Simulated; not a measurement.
We look at the surface energy of the clean, stoichiometric Al2O3(0001) slab that ends in a single Al layer on each side, the mean of its two faces. Reaction: 6 Al2O3 (corundum) → cell A.

Cell A: a slab of Al2O3 (corundum, R-3c) cut along (0001), 30 atoms, hexagonal cell of 4.81 Å (20.0 Å²), symmetry P-3, 11.1 Å thick under 17 Å of vacuum, in-plane vectors held at the crystal's; planes from bottom to top: AlO3 | Al2 | O3 | Al × 2 | O3 | Al × 2 | O3 | Al × 2 | O3 | Al2 | AlO3; the outermost Al on each face, on a site of the crystal and relaxed inwards almost into the O plane, is bound to 3 O at 1.70 Å; spin state with PBE: run without spin, k-point mesh 7×7×1.
```xyz
30
Lattice="4.8087 0.0000 0.0000 -2.4044 4.1645 0.0000 0.0000 0.0000 28.6309" Properties=species:S:1:pos:R:3 pbc="T T T"
Al     0.0000     0.0000    19.8832
Al     0.0000     2.7763     8.7477
Al     2.4044     1.3882    18.9031
Al     2.4044     1.3882     9.7278
Al     0.0000     2.7763    11.9100
Al     2.4044     1.3882    12.3632
Al     0.0000     0.0000     9.9983
Al     0.0000     0.0000    14.0524
Al     2.4044     1.3882    16.2677
Al     0.0000     0.0000    16.7209
Al     0.0000     2.7763    14.5784
Al     0.0000     2.7763    18.6326
O      1.5188     0.0637     8.8504
O     -1.5188     2.7126    19.7805
O     -0.8146     1.2834     8.8504
O      0.8146     1.4929    19.7805
O      1.7002     2.8173     8.8504
O      0.7042     4.1235    19.7805
O      1.4730     2.7710    13.2231
O      0.9079     1.3928    11.0184
O     -0.7319     4.0547    13.2231
O      3.1486     0.0898    11.0184
O     -0.7412     1.5033    13.2231
O      3.1566     2.6819    11.0184
O      3.9009     1.3835    17.6125
O      3.3357     0.0054    15.4078
O      1.6601     2.6865    17.6125
O     -1.6725     2.8861    15.4078
O      1.6521     0.0945    17.6125
O      0.7412     1.2730    15.4078
```

Reference: Al2O3 (corundum, R-3c), 10 atoms in the cell, a perfect crystal on lattice vectors that match the other cells', k-point mesh 7×7×7 on the run's own vectors.

Computed with an electronic-structure code (plane waves, PAW), the program's default PAW set, cutoff 420 eV, 500 eV for r2SCAN. The structures are at rest with PBE, within the held lattices; other levels are single points on them. HSE06 runs on coarser k-point meshes, mended by the PBE difference between the two meshes. Neutral cells; Fermi-Dirac smearing of at most 0.05 eV in the solids, energies taken to zero width. The lattices are those relaxed with PBE, so at other levels the solids can be strained, which adds to the spread. Larger cells are relaxed from a start prepared with the learned potential CHGNet till forces fall under 0.03 eV/Å, which some starts already meet. A dispersion term (D3(BJ), or D4 for r2SCAN) was computed beside these levels and is taken off wherever the name lacks it. No zero-point or thermal terms. The structures are the rest points that the relaxations reached, not proven lowest. Values are for these cell sizes. Cell A has symmetry P-3 and got no random move, so less symmetric positions, which may lie lower, weren't tried.

Question: What value does PBE give?

Answer: 1.53 J/m², for 6 Al2O3 (corundum) → cell A.

Question: How does the value move with the functional?

Answer: 
```json
[
 {"Method": "r2SCAN", "value (J/m²)": "1.75", "less PBE": "0.22"},
 {"Method": "HSE06", "value (J/m²)": "1.60", "less PBE": "0.07"}
]
```

The levels span 0.22 J/m², from PBE (1.53) to r2SCAN (1.75).

The program is a quantum-chemistry and plane-wave code.
